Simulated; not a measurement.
Starting structure for SiH4 on the (101) surface of alpha cristobalite (a metastable polymorph) (every outer O closed by H; a constructed slab, bottom: O), one in a cell of 44 Å², started at the site 'top O'.

Host crystal: alpha cristobalite, with a band gap (PBE, scalar-relativistic without spin-orbit coupling).

```xyz
35
Lattice="5.0830 0.0000 0.0000 0.0000 8.7310 0.0000 0.0000 0.0000 29.0000" Properties=species:S:1:pos:R:3 pbc="T T T"
O      4.2710     1.4910    10.4466
O      0.9755     3.9965    10.4583
Si     4.0535     0.7948    11.9078
O      4.2018     7.9031    11.7427
Si     1.3863     4.7029    11.8996
O      2.5418     1.0563    12.4570
O      2.6709     5.6861    11.6953
O      0.1114     5.5418    12.4230
O      5.0913     1.4276    13.0032
Si     3.8761     6.4819    12.4676
O      1.7076     3.5381    12.9959
Si     1.5151     1.9488    13.3363
O      3.4583     6.7535    14.0110
O      1.8094     1.7361    14.9178
Si     3.3283     6.5399    15.6094
O      3.5897     4.9764    15.9652
Si     1.3626     2.0182    16.4586
O      1.8220     6.9760    16.0344
O      2.5386     2.8358    17.2303
O     -0.0098     2.8777    16.4842
O      4.3594     7.5357    16.3918
Si     3.8535     3.7884    17.0657
O      1.1350     0.5730    17.1991
Si     0.7653     7.7298    17.0113
O      4.1577     4.4227    18.5372
O      0.6940     6.9750    18.4818
H      4.8433     2.2818    10.4111
H      1.7093     3.8264     9.8477
H      4.7643     5.1881    18.5838
H      1.4644     7.0538    19.0639
Si     4.1577     4.4227    21.2639
H      5.5577     4.4227    20.7639
H      3.4577     5.6351    20.7639
H      3.4577     3.2102    20.7639
H      4.1577     4.4227    22.7539
```

These are PBE with D3(BJ) dispersion (plane waves to 420 eV, PAW) values and carry that method's errors.

Slab: 35 atoms, 9.2 Å thick at the start with caps and adatoms under the adsorbate (thin: gaps and levels are the slab's own); k 4x3x1, smearing 0.01 eV, dipole-corrected; 15 atoms held, the rest relaxed; no symmetry held; no spin, no spin-orbit, no U. Held atoms (counted from 1): 1, 2, 3, 4, 5, 6, 7, 8, 9, 10, 11, 12, 13, 27, 28.

Problem. Which atoms move most when this structure relaxes, how far, and what energy is gained?

Solution. the energy falls by 0.18 eV. At the end no host atom lies within bonding distance. In D3-corrected PBE it is, or lies within 0.03 eV of, the lowest of the starts that converged. Moves over a fifth of the largest (Å, atoms counted from 1):

```csv
atom,Δx,Δy,Δz
H35,-2.26,1.34,-0.51
H34,-1.66,1.05,-0.43
Si31,-1.54,0.87,-0.24
H32,-1.59,0.37,0.63
H33,-0.68,0.85,-0.63
```

Path of the relaxation:

| step | E − E_final (eV) | largest force component (eV/Å) |
|---|---|---|
| 1 | 0.180 | 0.355 |
| 5 | 0.093 | 0.031 |
| 8 | 0.084 | 0.046 |
| 11 | 0.065 | 0.133 |
| 15 | 0.032 | 0.050 |
| 18 | 0.014 | 0.169 |
| 22 | 0.002 | 0.078 |
| 25 | 0.000 | 0.010 |
